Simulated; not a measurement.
Base system: ZrN in the rock salt structure (space group Fm-3m, No. 225; a = 4.586 Å).

Structures relaxed with r2SCAN (PAW, scalar-relativistic without spin-orbit coupling).

Base:

Simulated powder pattern, Cu Kα, λ = 1.54184 Å (kinematic, ideal powder, no thermal factors, no anomalous dispersion; the 8 strongest lines at most, above 2 %, up to 2θ = 90°):

```tsv
2θ (°)	I/Imax (%)	hkl
33.85	100	(111)
39.29	89	(200)
56.78	57	(220)
67.77	43	(311)
71.23	19	(222)
84.50	9.0	(400)
```

Modification: a fraction x = 0.25 of the Zr sites is given to Y, ordered in a cell of 8 atoms (starting symmetry Pmmm) and fully relaxed.

Starting cell:

```
CELL_PARAMETERS angstrom
      0.00000    -2.33372    -2.33372
     -4.66744     0.00000     0.00000
      0.00000     4.66744    -4.66744
ATOMIC_POSITIONS crystal
  N  0.00000 0.00000 0.00000
  N  0.50000 0.50000 0.75000
  N  0.00000 0.00000 0.50000
  N  0.50000 0.50000 0.25000
  Zr 0.00000 0.50000 0.00000
  Y  0.50000 0.00000 0.75000
  Zr 0.00000 0.50000 0.50000
  Zr 0.50000 0.00000 0.25000
```

Predict the new powder pattern.


Simulated powder pattern, Cu Kα, λ = 1.54184 Å (kinematic, ideal powder, no thermal factors, no anomalous dispersion; the 8 strongest lines at most, above 2 %, up to 2θ = 90°):

```json
[
 {"2θ (°)": "33.31", "I/Imax (%)": "84", "hkl": "(012)"},
 {"2θ (°)": "33.39", "I/Imax (%)": "83", "hkl": "(110)"},
 {"2θ (°)": "38.68", "I/Imax (%)": "50", "hkl": "(020)"},
 {"2θ (°)": "38.71", "I/Imax (%)": "100", "hkl": "(102)"},
 {"2θ (°)": "55.88", "I/Imax (%)": "65", "hkl": "(122)"},
 {"2θ (°)": "56.00", "I/Imax (%)": "16", "hkl": "(200)"},
 {"2θ (°)": "66.60", "I/Imax (%)": "36", "hkl": "(032)"},
 {"2θ (°)": "66.74", "I/Imax (%)": "24", "hkl": "(212)"}
]
```

The indices refer to each structure's own conventional cell; one index is shown for lines that coincide. The space group is now Pmmm (No. 47).

Each cell is one ordered arrangement of few atoms, which overstates ordering effects compared with a random alloy. Stability against distortions was not tested. All final runs are without spin polarisation. An odd electron count without spin: YZr3N4 and ZrN.
